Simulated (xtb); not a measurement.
xtb 6.7.1, GFN2-xTB: In(Cl)(OH)(NMe2) (C[N](C)[In]([OH])[Cl]), 13 atoms. The geometry is a generated start, not checked to be a minimum at this level.

```json
{
 "run_flags": "--grad",
 "method": "GFN2-xTB",
 "--acc": "1 (default)",
 "--etemp (K)": "300 (default)",
 "basis_functions": "43",
 "valence_electrons": "36"
}
```

```xyz
13

In    -0.7891    -0.4521    -1.4673
Cl    -1.6617    -2.5903    -1.5861
O     -0.8535     0.5727    -3.1410
H     -0.4925     1.4553    -3.0871
N      0.4581     0.2631     0.1787
C      1.0463    -0.8793     0.8271
C     -0.2208     1.1104     1.1313
H      1.7811    -0.5276     1.5580
H      0.3158    -1.5050     1.3590
H      1.5582    -1.4913     0.0805
H     -0.9441     0.5734     1.7581
H      0.5335     1.5537     1.7898
H     -0.7315     1.9171     0.5990
```

One run each on 1 thread. Values of broydamp tried: 0.02, 0.05, 0.1, 0.2, 0.4 (default), 0.6, 0.8, 1.

Predict the course of the SCC iterations along this series.

Fewest SCC iterations, within one of each other: 0.2 with 16, 0.4 (default) with 15, 0.6 with 16. The count rises to 23 at 0.02. All converge to one solution.

```
broydamp       SCC iterations            end
-------------  --------------  -------------
0.02                       23  same solution
0.05                       21  same solution
0.1                        18  same solution
0.2                        16  same solution
0.4 (default)              15  same solution
0.6                        16  same solution
0.8                        18  same solution
1                          21  same solution
```
